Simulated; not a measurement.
Start of a relaxation of (Al,Ga)(P,As) alloy cell Al2Ga2As3P (zinc blende start), prepared with a machine-learned potential:

```xyz
16
Lattice="0.0006 5.6743 5.6750 5.6742 0.0006 5.6750 5.6748 5.6749 0.0000" Properties=species:S:1:pos:R:3 pbc="T T T"
Al    -0.0536    -0.0525     0.0456
Ga     2.8928     2.8963     0.0528
Al     2.8371     0.0003     2.8422
Ga     5.6745     2.8377     2.7388
Ga     0.0003     2.8371     2.8384
Al     2.8377     5.6746     2.7456
Ga     2.7820     2.7786     5.7278
Al     5.7284     5.7274     5.7206
As     1.4104     1.4198     1.4037
P      4.2586     4.2490     1.4320
As     4.2732     1.4294     4.2598
As     7.0758     4.2461     4.2598
As     1.4330     4.2790     4.2487
As     4.2424     7.0701     4.2487
As     4.2644     4.2551     7.0787
P      7.0910     7.1008     7.1070
```

Method: PBE (plane waves to 420 eV, PAW). Scalar-relativistic, without spin–orbit coupling. Its k-point mesh 4×4×4, Fermi–Dirac width 0.01 eV.

Held fixed: nothing of the cell; free forces relaxed under 0.03 eV/Å.

**Question.** What does it relax into, and how much energy is released?

**Answer.** The energy falls by 0.085 eV, and the end has space group C2, which the start had and the run cannot lower.

```xyz
16
Lattice="-0.0009 5.6736 5.6812 5.6802 -0.0009 5.6812 5.6793 5.6727 0.0000" Properties=species:S:1:pos:R:3 pbc="T T T"
Al    -0.0314    -0.0334     0.0284
Ga     2.8679     2.8623     0.0227
Al     2.8401    -0.0005     2.8416
Ga     5.6798     2.8359     2.7923
Ga    -0.0005     2.8368     2.8443
Al     2.8392     5.6731     2.7813
Ga     2.8114     2.8103     5.7039
Al     5.7107     5.7060     5.7096
As     1.4182     1.4090     1.4169
P      4.2580     4.2578     1.4226
As     4.2618     1.4086     4.2632
As     7.0977     4.2632     4.2632
As     1.4215     4.2682     4.2600
As     4.2569     7.0780     4.2600
As     4.2611     4.2637     7.0982
P      7.1006     7.0875     7.1039
```
